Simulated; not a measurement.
Data:

```
ZnS
1.0
    3.94815     0.00000     0.00000
   -1.97408     3.32996     0.00000
    0.00000     0.00000     6.30566
Zn S
2 2
Direct
  0.66643   0.33287   0.00096
  0.33357   0.66713   0.50096
  0.67004   0.34007   0.62424
  0.32996   0.65993   0.12424
```

No spin polarisation.

Computed with PBE (PAW, scalar-relativistic without spin-orbit coupling). k-mesh 10×10×5 (Γ-centred); smearing 0.05 eV (Fermi–Dirac).

Q: Predict the electron mass and band gap.

A: The electron mass comes out as 0.16 mₑ along z, 0.17 mₑ across (at Γ). The band gap comes out as 1.94 eV.

The cells carry an imposed strain or load. Masses are band curvatures over ±0.01 Å⁻¹ around the edge. Whether these cells are dynamically stable was not tested. The cell was made from ZnS in the wurtzite structure (space group P6_3mc, No. 186) by this change: uniaxial strain ε_xx = +2.68 %.
